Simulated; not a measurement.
BN: uniaxial strain ε_zz = +1.00 %

Start from BN in the zinc blende structure (space group F-43m, No. 216; a = 3.606 Å). Axes: x, y, z lie along the cube axes.

One thing is altered: the cell is stretched by 1.00 % along z with no lateral relaxation, atoms relaxed at fixed cell.

Level of theory: PBEsol, PAW, cutoff 420 eV, spin-orbit coupling left out. k-mesh 16×16×16 (Γ-centred); smearing 0.05 eV (Fermi–Dirac).

```json
[
 {"quantity": "volume per atom", "base": "5.86 Å³", "changed": "5.92 Å³", "shift": "+0.06 Å³"},
 {"quantity": "space group", "base": "F-43m (No. 216)", "changed": "I-4m2 (No. 119)", "shift": "–"},
 {"quantity": "shortest interatomic distance", "base": "1.561 Å", "changed": "1.567 Å", "shift": "+0.0052 Å"},
 {"quantity": "energy relative to the base (free energy F)", "base": "0 meV/atom", "changed": "+1.4 meV/atom", "shift": "+1.4 meV/atom"},
 {"quantity": "pressure (mean of the normal stresses, compression positive)", "base": "0.0 kbar", "changed": "-37.7 kbar", "shift": "-37.7 kbar"},
 {"quantity": "band gap", "base": "4.30 eV", "changed": "4.20 eV", "shift": "-0.10 eV"},
 {"quantity": "gap character", "base": "–", "changed": "indirect, Γ → X", "shift": "–"},
 {"quantity": "smallest direct gap", "base": "8.81 eV", "changed": "8.70 eV", "shift": "-0.102 eV"},
 {"quantity": "electron mass", "base": "0.89 mₑ along k, 0.29 mₑ across (at X)", "changed": "0.88 mₑ along k, 0.29 mₑ across (at X)", "shift": "–"},
 {"quantity": "valence-band top at Γ (three highest levels, from the VBM)", "base": "0.00, 0.00, 0.00 eV", "changed": "0.00, 0.00, -0.10 eV", "shift": "–"},
 {"quantity": "valley order (the lowest conduction-band minima on the path, energy above the VBM, named in the base's zone)", "base": "X along ⟨100⟩ 4.30 eV", "changed": "X along [010] 4.20 eV; X along [001] 4.37 eV", "shift": "–"},
 {"quantity": "stress (xx, yy, zz, yz, xz, xy; compression positive)", "base": "–", "changed": "(-1.73, -1.73, -7.84, 0.00, 0.00, 0.00) GPa", "shift": "–"}
]
```

Effective masses come from finite differences of ±0.01 Å⁻¹. Along k means along the line from Γ to the band edge. No phonon test of stability was made. Labels are those of the standard path for the cell's own space group.
